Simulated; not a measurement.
```
CELL_PARAMETERS angstrom
      4.12556     0.00000     0.00000
     -2.06278     3.57284     0.00000
      0.00000     0.00000    31.90000
ATOMIC_POSITIONS crystal
  Se 0.33333 0.66667 0.28951
  Bi 0.66667 0.33333 0.33903
  Se 0.00000 0.00000 0.39974
  Bi 0.33333 0.66667 0.46039
  Se 0.66667 0.33333 0.50984
  I  0.33333 0.66667 0.60928
  Mg 0.66667 0.33333 0.66191
  I  0.00000 0.00000 0.71463
```

Values marked by level come from PBE+D3(BJ) (plane waves to 420 eV, PAW); PBE+D3(BJ) with spin-orbit coupling (plane waves to 420 eV, PAW); HSE06 (plane waves to 420 eV, PAW). Geometries and values that name no level are of the first. Values not marked SOC have no spin–orbit coupling. Its k-point mesh 9×9×1, Fermi–Dirac width 0.01 eV. HSE06 ran on meshes of its own (6×6×1); its edges and gaps are taken over the mesh and over extra points off it, mostly where PBE has its edges. A dipole correction is on.

Name the layers and their stacking, and give its binding, gap and band alignment.

MgI2 (1×1) on Bi2Se3 (1×1), started at parallel, shifted by (2/3,1/3) (MgI2 octahedral (1T); facing atoms over hollows or bridges; layers strained to one cell).
```
Item                                                                                                                                        Result
---------------------------------------------------------------------------------------------------  ---------------------------------------------
step of the vacuum level across the stack (top less bottom)                                                                               -0.16 eV
in-plane strain of MgI2 against the same sheet relaxed alone                                                                                -0.2 %
interaction energy of the frozen layers                                                                                               -16.7 meV/Å²
interaction energy without the D3 term at this geometry                                                                                +2.4 meV/Å²
PBE gap over the mesh and listed points off it                                                       0.94 eV, indirect (lowest direct gap 1.10 eV)
valence and conduction edges under the vacuum level of the lower face                                                             5.94 and 4.99 eV
HSE06 gap at the same geometry                                                                                                             1.47 eV
PBE+SOC gap at the same geometry                                                                                                           0.43 eV
valence and conduction offsets, upper less lower, from the shift of the potential inside the sheets                             -0.55 and +2.15 eV
pair of offsets from the separate layers' vacuum levels                                                                         -0.38 and +2.32 eV
alignment                                                                                                                      type I (straddling)
```
